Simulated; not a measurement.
composition Si7Ge, cell Si56Ge8, brought to this temperature after a much hotter stage, at a temperature above the melting points of both Si and Ge, so not supercooled [in the run: it was liquid; mean temperature 2222 K (target 2310 K)]; MD at a mean temperature of 2222 K and a mean pressure of 0.1 GPa, 4.9 ps sampled (in preparation the cell's shape was held), k-points: one point, (1/4, 1/4, 1/4), no spin polarisation or spin-orbit coupling.

Prepared at the same level. The atoms began on random sites, so units and networks may differ from a laboratory melt's. Atoms moved only 3.9 Å² (mean square) in the hot stage, so mixing may be incomplete. On the run's last frame a denser k-mesh moved the forces by 0.078 eV/Å rms, the static pressure by 0.03 GPa and the free energy by 1 meV/atom, which is about how far such values are converged. Warnings of the run: stress scf threshold loose, symmetry auto disabled.

Question: Predict the coordination of Ge (bonds up to Ge-Ge 3.46, Ge-Si 3.62 Å); first peak of g(Ge-Si); first peak of g(Ge-Ge) from PBE.

Answer: 
* **coordination of Ge (bonds up to Ge-Ge 3.46, Ge-Si 3.62 Å)**: 8.6 (8-fold 24 %, 9-fold 21 %, 10-fold 19 %)
* **first peak of g(Ge-Si)**: 2.56 Å, height 1.8
* **first peak of g(Ge-Ge)**: 2.66 Å, height 2.3 (both rough: the cell holds only 8 Ge atoms, so few Ge-Ge pairs were sampled, and the greater height than for Ge-Si is no proof that Ge atoms cluster)
